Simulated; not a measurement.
The reference is Ni3Si in the Cu3Au type structure (space group Pm-3m, No. 221; a = 3.506 Å; non-magnetic).

Calculations: PBE (PAW, without spin-orbit coupling), earlier PAW set.

For the base:

| Quantity | Value |
|---|---|
| Lattice parameter a | 3.506 Å |

The change: full substitution Si → Ir, then cell and atoms are relaxed.

Tabulated Pauling electronegativity and covalent radius: Si 1.90, 1.11 Å; Ir 2.20, 1.41 Å.

Task: How does this affect the lattice parameter a?

Result: The lattice parameter a goes up by 0.1091 Å (3.506 Å → 3.616 Å).

No phonon test of stability was made. As relaxed here, Ni3Ir is a hypothetical phase, not in the database extracts checked. Starting moments died away, wholly or in part, for Si → Ir and the base; another magnetic solution may exist. The final runs are not spin-polarised. An odd electron count without spin: Ni3Ir.
